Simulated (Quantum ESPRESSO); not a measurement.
# A self-consistent single point of Mg₅Ge (F-43m, 6 atoms in the cell) with Quantum ESPRESSO

Computed with PBEsol, GBRV 1.5 ultrasoft (PBESOL) pseudopotentials (plane waves; Quantum ESPRESSO).

The input file:

```fortran
&control
   calculation = 'scf'
   prefix = 'mg5ge'
   outdir = './out'
   pseudo_dir = './'
   tprnfor = .true.
   tstress = .true.
/
&system
   ibrav = 2
   celldm(1) = 15.48352769
   nat = 6
   ntyp = 2
   ecutwfc = 50
   ecutrho = 250
   occupations = 'smearing'
   smearing = 'fd'
   degauss = 0.0073499
/
&electrons
   conv_thr = 1.0d-10
   mixing_beta = 0.4
/
ATOMIC_SPECIES
Mg    24.3050  mg_pbesol_v1.4.uspp.F.UPF
Ge    72.6300  ge_pbesol_v1.4.uspp.F.UPF
ATOMIC_POSITIONS crystal
Mg    0.75000000    0.75000000    0.75000000
Mg    0.37484000    0.87548000    0.37484000
Mg    0.37484000    0.37484000    0.37484000
Mg    0.87548000    0.37484000    0.37484000
Mg    0.37484000    0.37484000    0.87548000
Ge    0.00000000    0.00000000    0.00000000
K_POINTS automatic
6 6 6  0 0 0
```

The program printed (abridged):

```
     G-vector sticks info
     --------------------
     sticks:   dense  smooth     PW     G-vecs:    dense   smooth      PW
     Sum        2065    1651    475                62079    44375    6855

     bravais-lattice index     =            2
     lattice parameter (alat)  =      15.4835  a.u.
     unit-cell volume          =     928.0038 (a.u.)^3
     number of atoms/cell      =            6
     number of atomic types    =            2
     number of electrons       =        64.00
     number of Kohn-Sham states=           38
     kinetic-energy cutoff     =      50.0000  Ry
     charge density cutoff     =     250.0000  Ry
     scf convergence threshold =      1.0E-10
     mixing beta               =       0.4000
     number of iterations used =            8  plain     mixing
     Exchange-correlation= SLA  PW   PSX  PSC
                           (   1   4  10   8   0   0   0)

     crystal axes: (cart. coord. in units of alat)
               a(1) = (  -0.500000   0.000000   0.500000 )
               a(2) = (   0.000000   0.500000   0.500000 )
               a(3) = (  -0.500000   0.500000   0.000000 )

     reciprocal axes: (cart. coord. in units 2 pi/alat)
               b(1) = ( -1.000000 -1.000000  1.000000 )
               b(2) = (  1.000000  1.000000  1.000000 )
               b(3) = ( -1.000000  1.000000 -1.000000 )

     ./mg_pbesol_v1.4.uspp.F.UPF
     Pseudo is Ultrasoft, Zval = 10.0
     Using radial grid of  821 points,  7 beta functions with:
     Q(r) pseudized with  8 coefficients,  rinner =    1.200   1.200   1.200
                                                       1.200   1.200

     ./ge_pbesol_v1.4.uspp.F.UPF
     Pseudo is Ultrasoft + core correction, Zval = 14.0
     Using radial grid of  873 points,  6 beta functions with:
     Q(r) pseudized with  8 coefficients,  rinner =    1.400   1.400   1.400
                                                       1.400   1.400

     atomic species   valence    mass     pseudopotential
     Mg               10.00    24.30500     Mg( 1.00)
     Ge               14.00    72.63000     Ge( 1.00)

     24 Sym. Ops. (no inversion) found

   Cartesian axes

     site n.     atom                  positions (alat units)
         1        Mg     tau(   1) = (  -0.7500000   0.7500000   0.7500000  )
         2        Mg     tau(   2) = (  -0.3748400   0.6251600   0.6251600  )
         3        Mg     tau(   3) = (  -0.3748400   0.3748400   0.3748400  )
         4        Mg     tau(   4) = (  -0.6251600   0.3748400   0.6251600  )
         5        Mg     tau(   5) = (  -0.6251600   0.6251600   0.3748400  )
         6        Ge     tau(   6) = (   0.0000000   0.0000000   0.0000000  )

     number of k points=    16  Fermi-Dirac smearing, width (Ry)=  0.0073
                       cart. coord. in units 2pi/alat
        k(    1) = (   0.0000000   0.0000000   0.0000000), wk =   0.0092593
        k(    2) = (  -0.1666667   0.1666667  -0.1666667), wk =   0.0740741
        k(    3) = (  -0.3333333   0.3333333  -0.3333333), wk =   0.0740741
   [... 13 lines left out ...]

     Dense  grid:    62079 G-vectors     FFT dimensions: (  60,  60,  60)

     Smooth grid:    44375 G-vectors     FFT dimensions: (  50,  50,  50)

     Initial potential from superposition of free atoms

     starting charge      62.4981, renormalised to      64.0000

     Self-consistent Calculation

     iteration #  1     ecut=    50.00 Ry     beta= 0.40
     Davidson diagonalization with overlap
     ethr =  1.00E-02,  avg # of iterations =  5.8

     total energy              =    -838.68786492 Ry
     estimated scf accuracy    <       0.70002361 Ry

     iteration #  2     ecut=    50.00 Ry     beta= 0.40
     Davidson diagonalization with overlap
     ethr =  1.09E-03,  avg # of iterations =  2.0

     total energy              =    -838.70506456 Ry
     estimated scf accuracy    <       0.09309360 Ry

     iteration #  3     ecut=    50.00 Ry     beta= 0.40
     Davidson diagonalization with overlap
     ethr =  1.45E-04,  avg # of iterations =  2.9

     total energy              =    -838.71482859 Ry
     estimated scf accuracy    <       0.00826240 Ry

   [... 5 blocks of this kind left out ...]

     iteration #  9     ecut=    50.00 Ry     beta= 0.40
     Davidson diagonalization with overlap
     ethr =  2.17E-11,  avg # of iterations =  2.2

     total energy              =    -838.71485785 Ry
     estimated scf accuracy    <          1.5E-09 Ry

     iteration # 10     ecut=    50.00 Ry     beta= 0.40
     Davidson diagonalization with overlap
     ethr =  2.36E-12,  avg # of iterations =  2.0

     End of self-consistent calculation

          k = 0.0000 0.0000 0.0000 (  5577 PWs)   bands (ev):

   -70.1619 -69.8613 -69.8535 -69.8535 -69.8535 -37.1168 -37.1168 -37.1168
   -36.8691 -36.8411 -36.8411 -36.8411 -36.8333 -36.8333 -36.8070 -36.8070
   -36.8070 -36.7895 -36.7895 -36.7895 -18.7027 -18.7027 -18.7021 -18.7021
   -18.7021  -2.9226   1.4281   4.2592   4.2592   4.2592   4.5891   5.5682
     5.5682   5.5682   6.7050   7.1937   7.1937   7.1937

          k =-0.1667 0.1667-0.1667 (  5564 PWs)   bands (ev):

   -70.1619 -69.8609 -69.8539 -69.8535 -69.8535 -37.1168 -37.1168 -37.1168
   -36.8658 -36.8400 -36.8398 -36.8398 -36.8324 -36.8324 -36.8086 -36.8086
   -36.8070 -36.7939 -36.7901 -36.7901 -18.7027 -18.7027 -18.7021 -18.7021
   -18.7021  -2.8071   1.1477   3.5457   4.0956   4.0956   4.6041   5.7028
     5.7828   5.7828   6.4622   6.4622   7.3566   8.4075

   [... 14 blocks of this kind left out ...]

     the Fermi energy is     5.8687 ev

!    total energy              =    -838.71485785 Ry
     estimated scf accuracy    <          4.9E-11 Ry
     smearing contrib. (-TS)   =      -0.00689157 Ry
     internal energy E=F+TS    =    -838.70796628 Ry

     The total energy is F=E-TS. E is the sum of the following terms:
     one-electron contribution =    -659.49681327 Ry
     hartree contribution      =     330.40899435 Ry
     xc contribution           =    -140.48310275 Ry
     ewald contribution        =    -369.13704462 Ry

     convergence has been achieved in  10 iterations

     Forces acting on atoms (cartesian axes, Ry/au):

     atom    1 type  1   force =     0.00000000    0.00000000   -0.00000000
     atom    2 type  1   force =    -0.00079210   -0.00079210   -0.00079210
     atom    3 type  1   force =    -0.00079210    0.00079210    0.00079210
     atom    4 type  1   force =     0.00079210    0.00079210   -0.00079210
     atom    5 type  1   force =     0.00079210   -0.00079210    0.00079210
     atom    6 type  2   force =     0.00000000   -0.00000000   -0.00000000

     Total force =     0.002744     Total SCF correction =     0.000015

          total   stress  (Ry/bohr**3)                   (kbar)     P=      -11.32
  -0.00007693   0.00000000   0.00000000          -11.32        0.00        0.00
   0.00000000  -0.00007693  -0.00000000            0.00      -11.32       -0.00
   0.00000000  -0.00000000  -0.00007693            0.00       -0.00      -11.32

   JOB DONE.
```

The run converged in 10 iterations.

The starting cell comes from a database of computed structures (which also holds hypothetical and non-ambient phases and stackings), without a prior relaxation at this level.

Cost on one core of a shared machine: roughly 80 s.
